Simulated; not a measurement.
# A computed series for GaCuSe2: response to strain

The parent structure is GaCuSe2 in the chalcopyrite structure (space group I-42d, No. 122; a = 5.570 Å, c = 11.075 Å). Axes: x, y, z lie along a, b, c of the conventional cell.

Strains are applied to the cell and any free atomic positions relax.

All numbers come from PBEsol, PAW, 420 eV (no SOC).

Notes on the quantities. energy relative to the base: free energy F.

```json
[
 {"uniaxial strain ε_xx (%)": "-3", "energy relative to the base (meV/atom)": "6.0"},
 {"uniaxial strain ε_xx (%)": "-2.25", "energy relative to the base (meV/atom)": "3.3"},
 {"uniaxial strain ε_xx (%)": "-1.5", "energy relative to the base (meV/atom)": "1.5"},
 {"uniaxial strain ε_xx (%)": "-0.75", "energy relative to the base (meV/atom)": "?"},
 {"uniaxial strain ε_xx (%)": "0", "energy relative to the base (meV/atom)": "0.0"}
]
```

**Question.** Fit ΔE = Aε² + Bε³ (ε in %) to the rows shown and predict the withheld row.

**Answer.** Least squares on the printed values gives A = 0.636 and B = -0.0100 meV/atom (largest residual 0.0 meV/atom); this predicts 0.4 meV/atom, and the run gives 0.4 meV/atom, in agreement.

Stability against distortions was not tested. The final runs are not spin-polarised.
